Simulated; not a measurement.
Cubic perovskite TlMnCl3 was calculated with r²SCAN-D4 (plane waves, PAW).

Settings: plane-wave cutoff 560 eV, 8×8×8 k mesh, Fermi–Dirac smearing 0.01 eV, spin-polarised start, scalar-relativistic PAW data made under PBE.

The cell is scaled about its equilibrium volume:

```
V (Å³/atom)  P (GPa)  direct gap at Γ (eV)  smallest gap on the k mesh (eV)
-----------  -------  --------------------  -------------------------------
23.476          2.91                 4.793                            1.773
23.975          1.83                 4.794                            1.905
24.475          0.88                 4.791                            2.029
24.974          0.01                 4.785                            2.145
25.474         -0.79                 4.775                            2.254
25.973         -1.51                 4.762                            2.356
26.473         -2.14                 4.747                            2.451
```

The fundamental gap (2.15 eV at the equilibrium volume, with added k points) lies elsewhere than Γ–Γ.

Note: the cell holds one Mn and was run ferromagnetic (5 μB per cell); antiferromagnetic order, which the real compound takes at low temperature, was not tried and would change the gaps; the relaxation could not lower the start's symmetry, so the cell can be a saddle point above a distorted one.

Spin–orbit coupling is not included; with these elements it can move the gap by several tenths of an eV or more.
